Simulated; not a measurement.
Response to strain in KF

Start from KF in the rock salt structure (space group Fm-3m, No. 225).

```yaml
crystal:
  lattice:
    - [0.00000, 2.71037, 2.71037]
    - [2.71037, 0.00000, 2.71037]
    - [2.71037, 2.71037, 0.00000]
  atoms:
    - { symbol: K, position: [0.00000, 0.00000, 0.00000] }
    - { symbol: F, position: [0.50000, 0.50000, 0.50000] }
```

Cartesian axes are those of the cell as printed.

Strains are applied to the cell and any free atomic positions relax; under biaxial strain the out-of-plane vector relaxes too.

Level of theory: PBE, without spin-orbit coupling.

Notes on the quantities. pressure: mean of the normal stresses, compression positive; energy relative to the base: free energy F.

| variant | shortest interatomic distance | pressure | energy relative to the base |
|---|---|---|---|
| base | 2.710 Å | 0.00 GPa | 0 meV/atom |
| biaxial strain −2.50 %, plane normal [111], relaxed out of plane | 2.685 Å | 0.90 GPa | +4.1 meV/atom |
| biaxial strain −2.08 %, plane normal [111], relaxed out of plane | 2.689 Å | 0.74 GPa | +2.8 meV/atom |
| biaxial strain −1.67 %, plane normal [111], relaxed out of plane | 2.693 Å | 0.59 GPa | +1.8 meV/atom |
| biaxial strain −1.25 %, plane normal [111], relaxed out of plane | 2.697 Å | 0.44 GPa | +1.0 meV/atom |
| biaxial strain −0.83 %, plane normal [111], relaxed out of plane | 2.702 Å | 0.29 GPa | +0.4 meV/atom |
| biaxial strain +0.42 %, plane normal [111], relaxed out of plane | 2.715 Å | -0.14 GPa | +0.1 meV/atom |
| biaxial strain +0.83 %, plane normal [111], relaxed out of plane | 2.719 Å | -0.27 GPa | +0.4 meV/atom |
| biaxial strain +1.25 %, plane normal [111], relaxed out of plane | 2.724 Å | -0.41 GPa | +1.0 meV/atom |
| biaxial strain +2.08 %, plane normal [111], relaxed out of plane | 2.733 Å | -0.66 GPa | +2.6 meV/atom |

No phonon test of stability was made.
